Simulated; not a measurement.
We consider AlB2-type NbB₂, described by PBE-D3(BJ) (PAW).

Run with plane-wave cutoff 500 eV, no spin polarisation, scalar-relativistic PAW data made under PBE.

Computed at the level's own relaxed cell.

Give the computed volume per atom, lattice constant a and lattice parameter c.


* **volume per atom**: 9.03 Å³/atom
* **lattice constant a**: 3.084 Å
* **lattice parameter c**: 3.290 Å

Computing time: about 27 core-seconds (a rough figure).

The program is a code for electronic structure.
